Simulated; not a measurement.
**Input and output of a self-consistent single point for a (111) slab of Nb (cut from a parent of space group no. 229; 8 atoms in the cell) (unnamed code)**

Computed with PBE, PAW files (plane waves; the unnamed code).

Input as run:

Unnamed-code input:
```yaml
crystal:
  lattice:
    - [4.670255, 0.000000, 0.000000]
    - [2.335128, 4.044559, 0.000000]
    - [0.000000, 0.000000, 16.704000]
  atoms:
    - { symbol: Nb, position: [0.750000, 0.750000, 0.356663] }
    - { symbol: Nb, position: [0.416667, 0.416667, 0.299330] }
    - { symbol: Nb, position: [0.416667, 0.416667, 0.471330] }
    - { symbol: Nb, position: [0.083333, 0.083333, 0.413997] }
    - { symbol: Nb, position: [0.083333, 0.083333, 0.586003] }
    - { symbol: Nb, position: [0.750000, 0.750000, 0.528670] }
    - { symbol: Nb, position: [0.750000, 0.750000, 0.700670] }
    - { symbol: Nb, position: [0.416667, 0.416667, 0.643337] }
basis:
  ecutwfc: 30.9 Ry
kpoints:
  mp_grid: { grid: [6, 6, 1] }
hamiltonian:
  xc: pbe
  pseudopotentials: { paw: { folder: ./paw }, kind: paw }
scf:
  occupations: { method: fermi_dirac, width: 0.0037 Ry }
output:
  forces: true
  eigenvalues: true
  stress: true
```

Output (repeated stretches shortened):

```
WARN the atoms were moved onto the symmetric positions of the space group found under crystal.symmetry.tolerance 1.0e-5 (fractional …
WARN dft: RAYON_NUM_THREADS=1 ignored (pool sized by the plan → 1); use --threads N
Pseudopotentials: kind: paw
Pseudopotential: Nb, paw, valence charge 13
Crystal: 8 atoms, lattice volume = 315.524 Å³
Basis set: ecut = 420.4159175005146 eV, 6145 PW (Γ), exchange–correlation on 64×64×240 points (8 copies of the dense FFT grid, shifted against one another)
Bands: 63, of which v1, the nominal top of the filled ones, is band 52 counted from 1 (51 counted from 0)
Symmetry: 12 space group operations
Space group: P-3m1 (ITA 164), of the structure as read, at distance tolerance 6.8e-5 Å
k-points: 7 of 36
Initial density: superposition of atomic densities (neutral atoms: chi_scale 0, normalization atom)
Initial wavefunctions: pseudopotential atomic-orbital guess
Eigensolver: davidson
Functional: x = pbe(κ = 0.804, μ = 0.2195149727645171), c = pbe(β = 0.06672455060314922)
SCF iter   1: F=—  HF=-36421.791518 eV  |F-HF|=—  |Δ(HF+E_count)|=         —  Δρ=6.70e-2  dr2=1.01e2  ethr=3.10e-3  ⟨swp⟩=9.0  Hψ=2095  notcnv=0
all-band conjugate gradients solve this SCF's bands
preconditioner: auto → LDOS
SCF iter   2: F=—  HF=-36425.889724 eV  |F-HF|=—  |Δ(HF+E_count)|=    4.10e0  Δρ=9.45e-2  dr2=3.81e2  ethr=3.10e-3  ⟨swp⟩=9.0  Hψ=2070  notcnv=0  defer=7  recentre
SCF iter   3: F=—  HF=-36414.119732 eV  |F-HF|=—  |Δ(HF+E_count)|=    1.18e1  Δρ=3.30e-2  dr2=2.81e1  ethr=3.10e-3  ⟨swp⟩=7.9  Hψ=1773  notcnv=0  defer=2
SCF iter   4: F=—  HF=-36412.233063 eV  |F-HF|=—  |Δ(HF+E_count)|=    1.89e0  Δρ=6.58e-3  dr2=4.18e-1  ethr=3.10e-3  ⟨swp⟩=5.1  Hψ=787  notcnv=0  defer=11
SCF iter   5: F=—  HF=-36412.197032 eV  |F-HF|=—  |Δ(HF+E_count)|=   3.60e-2  Δρ=2.85e-3  dr2=9.66e-2  ethr=4.02e-4  ⟨swp⟩=4.1  Hψ=712  notcnv=0  defer=9
SCF iter   6: F=—  HF=-36412.195055 eV  |F-HF|=—  |Δ(HF+E_count)|=   1.98e-3  Δρ=1.16e-3  dr2=1.53e-2  ethr=9.28e-5  ⟨swp⟩=3.3  Hψ=727  notcnv=0  defer=6
SCF iter   7: F=—  HF=-36412.194624 eV  |F-HF|=—  |Δ(HF+E_count)|=   4.31e-4  Δρ=2.84e-4  dr2=3.42e-4  ethr=1.47e-5  ⟨swp⟩=2.1  Hψ=606  notcnv=0  defer=6
SCF iter   8: F=—  HF=-36412.194686 eV  |F-HF|=—  |Δ(HF+E_count)|=   6.14e-5  Δρ=1.07e-4  dr2=1.12e-4  ethr=3.29e-7  ⟨swp⟩=3.3  Hψ=853  notcnv=0  defer=6
SCF iter   9: F=—  HF=-36412.194698 eV  |F-HF|=—  |Δ(HF+E_count)|=   1.27e-5  Δρ=3.07e-5  dr2=1.05e-5  ethr=1.07e-7  ⟨swp⟩=2.1  Hψ=574  notcnv=0  defer=6
SCF iter  10: F=—  HF=-36412.194930 eV  |F-HF|=—  |Δ(HF+E_count)|=   2.31e-4  Δρ=6.89e-6  dr2=2.50e-7  ethr=1.01e-8  ⟨swp⟩=2.3  Hψ=581  notcnv=0  defer=6
SCF iter  11: F=-36412.194930 eV  HF=-36412.194930 eV  |F-HF|=7.55e-9  |Δ(HF+E_count)|=   7.78e-8  Δρ=2.29e-6  dr2=3.35e-8  ethr=9.62e-11  ⟨swp⟩=18.6  Hψ=2380  notcnv=0
SCF 1 converged in 11 iterations: F = -36412.194930 eV  dr2 = 3.35e-8
SCF converged after 11 iterations
Free energy (F): -36412.194930 eV
Harris-Foulkes:  -36412.194930 eV  (|F-HF|=7.55e-9)
Internal energy: -36412.106314 eV  (E = F + TS)
E sigma→0 (E₀):  -36412.150622 eV
Entropy (-TS):   -0.088616 eV (-11.077 meV/atom)
Fermi energy:    6.477272 eV
--- Per-component energies (eV) ---
  E_band       = -1728.340864
  E_kinetic    = 2965.426460
  E_local      = -47451.387608  (includes V_loc(G=0)·N_el)
  E_nonlocal   = 766.326405
  E_hartree    = 22262.041542
  E_xc         = -1314.346152
  E_vxc        = -1589.710849  (∫ρ·V_xc dr)
  E_paw        = -24658.433111  (= ΣΔE_a)
  E_vpaw       = -943.051795  (= ΣTr[D̂ρ^β])
  E_aug_tail   = 0.000331  (compensation charges beyond the density's cutoff)
  E_ewald      = 11018.265818
  E_smearing   = -0.088616  (= −TS)
  E_closure    = 0.000000  (closes the sum)
  Σ components = -36412.194930   (vs F -36412.194930, Δ=0.00e0)
--- Forces (eV/Å), atoms counted from 1 ---
  atom   1  Nb    -0.00000000     0.00000000    -0.19248057
  atom   2  Nb     0.00000000    -0.00000000     1.92580413
  atom   3  Nb     0.00000000     0.00000000    -0.12733752
  atom   4  Nb    -0.00000000     0.00000000    -1.20098032
  atom   5  Nb     0.00000000     0.00000000     1.20098032
  atom   6  Nb    -0.00000000    -0.00000000     0.12733752
  atom   7  Nb    -0.00000000     0.00000000    -1.92580413
  atom   8  Nb     0.00000000    -0.00000000     0.19248057
  max |Σ_I F_I| component: 2.22e-16 eV/Å
--- Stress (GPa, compression-positive) ---
       -4.726785      -0.000000      -0.000000
       -0.000000      -4.726785       0.000000
       -0.000000      -0.000000      -4.274883
  P = ⅓ Tr σ = -4.5762 GPa (-45.762 kbar)
  The stress holds the Pulay correction. Without it, at fixed plane waves, as pw.x and ABINIT print it: P = -4.5855 GPa
--- Band table (eV; the first three rows and the last of 7) ---
  k-point 0: bands = ["-48.3359", "-48.3342", "-48.0700", "-48.0009", "-47.7657", "-47.7255", "-47.7161", "-47.6218", "-24.6002", "-24.5919", "-24.4537", "-24.4537", "-24.4529", "-24.4529", "-24.3261", "-24.3261", "-24.3108", "-24.3108", "-24.2976", [...]
  k-point 1: bands = ["-48.3329", "-48.3316", "-48.0604", "-47.9955", "-47.7664", "-47.7314", "-47.7196", "-47.6336", "-24.6202", "-24.6125", "-24.5374", "-24.4891", "-24.4856", "-24.4580", "-24.3533", "-24.3424", "-24.3039", "-24.2545", "-24.2381", [...]
  k-point 2: bands = ["-48.3270", "-48.3264", "-48.0390", "-47.9833", "-47.7705", "-47.7438", "-47.7211", "-47.6627", "-24.6792", "-24.6413", "-24.6390", "-24.5482", "-24.4613", "-24.4455", "-24.4136", "-24.3497", "-24.2919", "-24.2454", "-24.1872", [...]
  k-point 6: bands = ["-48.3229", "-48.3229", "-48.0217", "-47.9722", "-47.7628", "-47.7628", "-47.7053", "-47.7053", "-24.6955", "-24.6955", "-24.5753", "-24.5278", "-24.4406", "-24.4406", "-24.4383", "-24.3966", "-24.3966", "-24.2499", "-24.2499", [...]
```

The run converged in 11 iterations.

The starting cell comes from a database of computed structures (which also holds hypothetical and non-ambient phases and stackings), without a prior relaxation at this level. The slab is cut from that crystal, and its faces are unrelaxed. Its lattice was rescaled in the plane by a random factor within 2.5 % of one. Spin polarisation is off. Forces in this geometry exceed 1 eV/Å.
